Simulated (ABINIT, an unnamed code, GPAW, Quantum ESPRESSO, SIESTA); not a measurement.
**One structure in several programs: In (I4/mmm, 1 atom in the cell)**

Self-consistent single point.

```xyz
1
Lattice="-1.6250 1.6250 2.4750 1.6250 -1.6250 2.4750 1.6250 1.6250 -2.4750" Properties=species:S:1:pos:R:3 pbc="T T T"
In     0.0000     0.0000     0.0000
```

Shared settings, as the unnamed code writes them: kpoints.mp_grid.grid = 8 8 8; scf.occupations.method = fermi_dirac; scf.occupations.width = 0.1 eV. Potentials and cutoffs stand in the table.

```json
[
 {"code": "GPAW", "model": "PBE, GPAW PAW datasets PBE (gpaw-data 1.0.1)", "pressure (GPa)": "1.63", "cutoff": "600 eV"},
 {"code": "SIESTA", "model": "GGA PBE, numerical atomic orbitals DZP, PseudoDojo PBE standard norm-conserving potentials (rewritten from UPF to PSML)", "pressure (GPa)": "0.96", "cutoff": "grid 300 Ry"},
 {"code": "Quantum ESPRESSO", "model": "PBE, PSlibrary ultrasoft (PBE) pseudopotentials", "pressure (GPa)": "0.35", "cutoff": "50 Ry"},
 {"code": "ABINIT", "model": "PBE, norm-conserving pseudopotentials (PseudoDojo nc-sr-05 PBE standard)", "pressure (GPa)": "1.94", "cutoff": "35 Ha"},
 {"code": "unnamed code", "model": "PBE, default PAW files", "pressure (GPa)": "1.95", "cutoff": "420 eV"}
]
```

The spread over the programs that give each value: pressure within 1.60 GPa.

SIESTA uses small atom-centred bases, whose incompleteness enters pressures, forces and empty levels differently from a plane-wave cutoff. The unnamed code's pressure is given at a fixed set of plane waves, as the other plane-wave codes print theirs; with its correction for the finite basis it is 1.99 GPa. In the pressure, Quantum ESPRESSO (by 1.43) lies more than 1 GPa from the median of the plane-wave programs.

On the base mesh (15 15 15) the same programs gave: the unnamed code pressure 1.98 GPa; Quantum ESPRESSO pressure 0.39 GPa; ABINIT pressure 1.97 GPa; GPAW pressure 1.66 GPa; SIESTA pressure 0.96 GPa.

The starting cell has typed, rounded lattice constants, without a prior relaxation at this level.

Left out of this page: Elk and FLEUR (not drawn, or without a comparable value).

Keys are those of the unnamed code.
